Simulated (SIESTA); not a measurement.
## Several settings converged on Hf (P-3m1, 2 atoms in the cell)

```
CELL_PARAMETERS angstrom
      1.60298    -2.77643     0.00000
      1.60298     2.77643     0.00000
      0.00000     0.00000     5.07525
ATOMIC_POSITIONS crystal
  Hf 0.33333 0.66667 0.25985
  Hf 0.66667 0.33333 0.75000
```

Base method: SIESTA with GGA PBE, numerical atomic orbitals TZP, PseudoDojo PBE standard norm-conserving potentials (rewritten from UPF to PSML).

Base settings: XC.functional = GGA; XC.authors = PBE; potentials = PseudoDojo PBE standard; PAO.BasisSize = TZP; PAO.EnergyShift = 0.005 Ry; MeshCutoff = 300 Ry; kgrid.MonkhorstPack = 4 4 3; OccupationFunction = FD; ElectronicTemperature = 100 meV; MaxSCFIterations = 150.

Core times come from one kind of shared machine, to one figure; runs under 30 s give none.

**The cutoff for other potential files**

Level: DFT, GGA PBE, numerical atomic orbitals TZP, PseudoDojo PBE stringent norm-conserving potentials (rewritten from UPF to PSML).

In this ladder: pseudopotentials = PseudoDojo PBE stringent.

The second cell is the first with its lattice scaled by 0.98.

The k-point mesh stays at the base's, so the ladder's end is converged at best in this setting alone.

Only quantities that move along the ladder and can be compared are tabulated.

| MeshCutoff | free energy less the last step's (meV/atom) | energy of the compressed cell less the first (meV/atom) | pressure (GPa) | largest difference of a force vector from the last step's (eV/Å) | core time / last (rough) |
|---|---|---|---|---|---|
| 165 Ry (172 Ry used) | -163.05 | 35.00 | 0.62 | 0.022 | – |
| 210 Ry (247 Ry used) | -52.29 | -51.70 | -0.42 | 0.002 | – |
| 255 Ry (268 Ry used) | -48.97 | 21.28 | -0.49 | 0.002 | 0.3 |
| 300 Ry (313 Ry used) | -44.37 | 23.86 | -0.54 | 0.003 | – |
| 360 Ry (367 Ry used) | -29.07 | 22.16 | -0.79 | 0.002 | 0.4 |
| 450 Ry (465 Ry used) | -12.66 | 18.83 | -0.86 | 0.001 | 0.6 |
| 600 Ry (687 Ry used) | 0.00 | 19.28 | -1.09 | 0.000 | 1 |

The energy of -51.70 meV/atom at 210 Ry is an artefact of the grid, not a gain from compression: SIESTA rounds the grid up to allowed sizes, and at this MeshCutoff the compressed cell gets fewer points in the plane than the first.

Coarsest MeshCutoff that holds the free energy within 5 meV/atom: not settled: the last two steps still differ by 13 meV/atom, over half the tolerance, so the ladder does not show it.

Coarsest MeshCutoff that holds the forces within 0.01 eV/Å of the last step, with all finer ones: 210 Ry (247 Ry used); the step before is off by 0.022 eV/Å.

Coarsest MeshCutoff that holds the energy of the compressed cell less the first within 1 meV/atom of the last step, with all finer ones: 450 Ry (465 Ry used); the step before is off by 2.9 meV/atom.

**The cutoff for the base's potential files (PseudoDojo PBE standard)**

The second cell is the first with its lattice scaled by 0.98.

The k-point mesh stays at the base's, so the ladder's end is converged at best in this setting alone.

Only quantities that move along the ladder and can be compared are tabulated.

```tsv
MeshCutoff	free energy less the last step's (meV/atom)	energy of the compressed cell less the first (meV/atom)	pressure (GPa)
135 Ry (139 Ry used)	-10.23	30.11	-0.11
210 Ry (247 Ry used)	-1.14	27.55	-0.25
255 Ry (268 Ry used)	-1.04	29.41	-0.25
450 Ry (465 Ry used)	-0.24	29.40	-0.24
600 Ry (687 Ry used)	0.00	29.40	-0.24
```

Coarsest MeshCutoff that holds the free energy within 2 meV/atom of the last step, with all finer ones: 210 Ry (247 Ry used); the step before is off by 10 meV/atom.

Coarsest MeshCutoff that holds the pressure within 0.05 GPa of the last step, with all finer ones: 210 Ry (247 Ry used); the step before is off by 0.13 GPa.

Coarsest MeshCutoff that holds the energy of the compressed cell less the first within 0.2 meV/atom of the last step, with all finer ones: 255 Ry (268 Ry used); the step before is off by 1.8 meV/atom.

The energy difference between the two cells stays within 1 meV/atom of the last step's from 255 Ry on, the total only from 450 Ry on: at 255 Ry nearly all of the error is common to both cells and cancels, but at 210 Ry it does not, as the two cells get different numbers of grid points there.

**The setting basis size**

Level: DFT, GGA PBE, numerical atomic orbitals TZDP, PseudoDojo PBE standard norm-conserving potentials (rewritten from UPF to PSML).

Moved along: PAO.BasisSize.

The second cell is the first with its lattice scaled by 0.98.

The mesh stays at the base's, so the ladder's end is converged at best in this setting alone.

The sets are ordered by size and need not be nested.

Only quantities that move along the ladder and can be compared are tabulated.

```csv
basis (functions),energy of the compressed cell less the first (meV/atom),pressure (GPa),largest difference of a force vector from the last step's (eV/Å)
SZ (20),-94.95,-14.81,0.082
SZP (26),28.82,-0.40,0.008
DZ (32),19.17,-1.91,0.007
DZP (38),32.62,0.05,0.001
TZP (50),29.50,-0.24,0.002
TZDP (56),30.63,-0.05,0.000
```

Coarsest basis (functions) that holds the forces within 0.01 eV/Å of the last step, with all finer ones: SZP (26); the step before is off by 0.082 eV/Å.

Coarsest basis (functions) that holds the pressure within 0.5 GPa of the last step, with all finer ones: DZP (38); the step before is off by 1.9 GPa.

Coarsest basis (functions) that holds the energy of the compressed cell less the first within 1 meV/atom: not settled: the last two steps still differ by 1.1 meV/atom, over half the tolerance, so the ladder does not show it.

On the base run: the starting cell has typed, rounded lattice constants, without a prior relaxation at this level. Its lattice was rescaled by up to half a per cent. One atom was moved a little off its site on purpose. Values carry the incompleteness of an atom-centred basis. Without a gap this mesh is coarse (it stands for a supercell whose shortest vector is 13 Å).

Left out of this page: 1 run of the series unsound by tests on forces, stress, charge or solver warnings.
